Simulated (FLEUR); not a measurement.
# Convergence study of the basis cutoff for Hf (P-3m1, 2 atoms in the cell)

```yaml
crystal:
  lattice:
    - [1.60298, -2.77643, 0.00000]
    - [1.60298, 2.77643, 0.00000]
    - [0.00000, 0.00000, 5.07525]
  atoms:
    - { symbol: Hf, position: [0.33333, 0.66667, 0.25985] }
    - { symbol: Hf, position: [0.66667, 0.33333, 0.75000] }
```

Level of theory: PBE, all-electron FLAPW (FLEUR), scalar-relativistic valence.

Base settings: Kmax = 3.8 1/bohr; GmaxXC = 11.4 1/bohr; xcFunctional = pbe; jspins = 1; l_soc = F; mode = hist; fermiSmearingEnergy = 0.00367493 Htr; mesh (inpgen div1-3) = 4 4 3; inpgen gamma flag = true; Gmax = 11.4 1/bohr.

Moved along: Gmax, GmaxXC.

The second cell is the first with its lattice scaled by 0.98.

The mesh stays at the base's, so the ladder's end is converged at best in this setting alone.

Only quantities that move along the ladder and can be compared are tabulated.

The starting cell has typed, rounded lattice constants, without a prior relaxation at this level. Its lattice was rescaled by up to half a per cent. One atom was moved a little off its site on purpose. Values depend on the basis (sphere radii, cutoffs, local orbitals), which need not be converged.

| Kmax | free energy less the last step's (meV/atom) | energy of the compressed cell less the first (meV/atom) |
|---|---|---|
| 2.25 1/bohr | 2435.91 | -36.77 |
| 2.4 1/bohr | 1483.11 | 137.93 |
| 2.55 1/bohr | 874.13 | 39.12 |
| 2.69 1/bohr | 555.80 | 19.41 |
| 2.82 1/bohr | 369.39 | 9.12 |
| 2.94 1/bohr | 231.79 | 28.40 |
| 3.18 1/bohr | 100.86 | 33.69 |
| 3.4 1/bohr | 45.34 | 34.65 |
| 3.6 1/bohr | 21.99 | 34.06 |
| 3.8 1/bohr | 10.93 | 34.51 |
| 3.99 1/bohr | 5.58 | 34.52 |
| 4.16 1/bohr | 3.28 | 34.31 |
| 4.42 1/bohr | 1.37 | 34.49 |
| 4.65 1/bohr | 0.61 | 34.44 |
| 5.03 1/bohr | 0.00 | 34.40 |

Coarsest Kmax that holds the energy of the compressed cell less the first within 0.2 meV/atom of the last step, with all finer ones: 3.8 1/bohr; the step before is off by 0.34 meV/atom.

Coarsest Kmax that holds the free energy within 5 meV/atom of the last step, with all finer ones: 4.16 1/bohr; the step before is off by 5.6 meV/atom.

The energy difference between the two cells stays within 1 meV/atom of the last step's from 3.18 1/bohr on, the total only from 4.65 1/bohr on: much of the error is common to both cells and cancels.
